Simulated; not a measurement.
## (InSb)n/(AgI)m (110) superlattices, zinc blende type

Atoms and period relaxed at a fixed in-plane lattice; gaps on the mesh and listed points. Materials are held in the type named, stable or not.

Level of theory: PBE (plane waves to 420 eV, PAW). Scalar-relativistic, without spin–orbit coupling; with elements this heavy it can move edges by tenths of an eV. PBE also closes the gap of bulk InSb, in reality a narrow-gap semiconductor, so the near-zero gaps below reflect the functional and don't show that the real superlattices would be gapless. As only sampled k-points count, they are upper bounds, and their small differences show no trend with thickness; 0.00 means closed or nearly so.

```tsv
n/m	in-plane lattice	period (Å)	PBE gap (eV)
5/1	InSb	14.24	0.02
7/1	InSb	18.92	0.00
7/7	InSb	32.93	0.04
10/2	InSb	28.28	0.00
15/1	InSb	37.70	0.00
```
